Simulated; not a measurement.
Amorphous zirconia (Zr16O32)

The cell was made by melting and quenching with the CHGNet potential and then relaxed with DFT. O atoms were pushed apart under 1.9 Å during the dynamics, to hinder bonds among them. The hot cell started wider than the set density and was brought back towards it in steps. It is the lowest in DFT energy of 2 quenches. It is a model cell: composition and starting density were chosen by hand, and all elements were melted together. No dispersion term was used.

Methods: PBE, scalar-relativistic without spin-orbit coupling; r2SCAN, scalar-relativistic without spin-orbit coupling; HSE06, scalar-relativistic without spin-orbit coupling. Geometry, pressure, stress and energy are those of the PBE run. Its sampling: a 2×2×2 Γ-centred mesh; Fermi-Dirac width 0.02 eV; no spin polarisation. Other functionals are single points at the zone centre (r2SCAN at 500 eV; exact exchange cut at the cell's faces), free to take moments where seeds were set.

The number of atoms in the cell is 48, the density (volume relaxed, without dispersion) is 5.23 g/cm^3 and the volume per atom is 13.04 Å^3. The pressure on a 2×2×2 Γ-centred mesh is -0.05 GPa and the largest force and stress component on that mesh (the relaxation ran on one k-point at (1/4, 1/4, 1/4)) is 0.03 eV/Å and 0.1 GPa. The energy relative to monoclinic ZrO2 (lowest mix at this level among the phases computed, not always the ambient ones) is 0.171 eV/atom, the gap on a 2×2×2 Γ-centred mesh (PBE) is 3.66 eV and the gap at the zone centre (PBE) comes out as 3.69 eV. The gap at the zone centre (r2SCAN) is 4.15 eV and the gap at the zone centre (HSE06) is 5.24 eV.

Bonds are counted up to Zr-Zr 3.41 Å, Zr-O 2.70 Å, O-O 1.58 Å. Two cations that share two anions don't count as bonded, nor two that share one unless they lie closer than Zr-Zr 3.32 Å.

| Quantity | Result |
|---|---|
| Mean coordination of Zr by anions | 6.50 (2 with 5, 6 with 6, 6 with 7, 2 with 8) |
| Mean coordination of O | 3.25 (24 with 3, 8 with 4) |
| Mean Zr-O bond | 2.170 Å (spread 0.131 Å, 104 counted) |
| Bond angle at Zr | mean 101.8°, spread 29.4° |

Its density started from a set value of 4.99 g/cm³. The quench (nominally 480 K/ps over its main leg) was far faster than any real one, so the model tends to hold more defects than a real film. A cell of this size samples the disorder only roughly. Volume and shape were free in the relaxation.
